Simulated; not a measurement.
Surface energy of the (320) surface of bcc Ta in its 1x1 cell, outermost plane spacing 0.46 Å in the ideal cut, worked from total energies, which count from the potentials' own zero.

Calculation: LDA, at the PBE geometry (plane waves to 420 eV, PAW).

Model: 23-atom slab, 10.1 Å thick at the start (thin: gaps and levels are the slab's own), 11x4x1 mesh, Fermi-Dirac 0.1 eV, dipole correction, single point; on the structure that PBE left under its start's symmetry; no spin, no spin-orbit, no U.

```
quantity                                              value
------------------------------------------  ---------------
slab, Ta23                                  -222685.1915 eV
bulk cell, Ta, on the slab's in-plane mesh    -9682.5705 eV
area of one face                                  39.719 Å²
```

### Question
What surface energy follows, as the mean over the slab's two faces?

### Answer
the slab holds N = 23 bulk cells, so E(slab) − N·E(bulk) = 13.931 eV. Divided by 2A = 79.44 Å² this is 175.4 meV/Å², and with 1 eV/Å² = 16.02 J/m², γ = 2.81 J/m².
